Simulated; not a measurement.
Results of PBEsol (plane waves, hard PAW) for rutile NiF₂.

Run with plane-wave cutoff 1050 eV, 8×8×12 k mesh (along the axes of the cell as run), Fermi–Dirac smearing 0.05 eV, ferromagnetic start, spin-polarised with parallel moments.

Computed at the level's own relaxed cell.

Task: Give the computed equilibrium volume per atom, equilibrium lattice constant a, c axis length and band gap.

Result: 
* **equilibrium volume per atom**: 10.95 Å³/atom
* **equilibrium lattice constant a**: 4.625 Å
* **c axis length**: 3.073 Å
* **band gap**: 0.50 eV (on the SCF k mesh)

Note: the magnetic order was assumed, not searched for or taken from measurement.

The computed numbers hold no vibrational or temperature effects.

Cost on a shared machine: very roughly 7 core-minutes.
